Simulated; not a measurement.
Consider the following.

```
SnSe2
1.0
    3.84018     0.00000     0.07680
   -1.92009     3.32569    -0.03840
    0.12013     0.00000     6.00656
Sn Se
1 2
Direct
  0.00000   0.00000   0.00000
  0.32167   0.66720   0.26540
  0.67833   0.33280   0.73460
```

No spin polarisation.

All numbers come from PBE-D3(BJ), no spin-orbit coupling. Γ-centred 10×10×6 mesh, Fermi–Dirac width 0.05 eV.

Q: Predict the smallest direct gap, gap character and space group.

A: 
- Smallest direct gap = 0.81 eV
- Gap character = indirect, k = (0.100, 0.100, 0) in the run's primitive reciprocal basis → k = (0.400, 0, -1/3) in the run's primitive reciprocal basis
- Space group = P-1 (No. 2)

The cells carry an imposed strain or load. No phonon test of stability was made. The cell was made from SnSe2 in the CdI2 type structure (space group P-3m1, No. 164; layered, stacked along the Cartesian z axis) by this change: tensor shear ε_xz = +2.00 %.
